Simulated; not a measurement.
## The (211) surface of rock-salt HfC in its 1x1 cell (cut with top plane C + Hf, bottom plane C + Hf), outermost plane spacing 0.95 Å in the ideal cut

All values below come from PBE (plane waves to 420 eV, PAW).

Model: 24-atom slab, C12Hf12, 10.4 Å thick at the start (thin: gaps and levels are the slab's own), 11x5x1 mesh, Fermi-Dirac 0.1 eV, dipole correction, all atoms relaxed; symmetry of the start imposed; no spin, no spin-orbit, no U.

* **surface energy (mean of both faces)**: 3.92 J/m²
* **surface energy before relaxation**: 4.49 J/m²
* **work function of the top face**: 3.87 eV
* **energy released by relaxation**: 1.88 eV
* **cost**: roughly 30 core-minutes
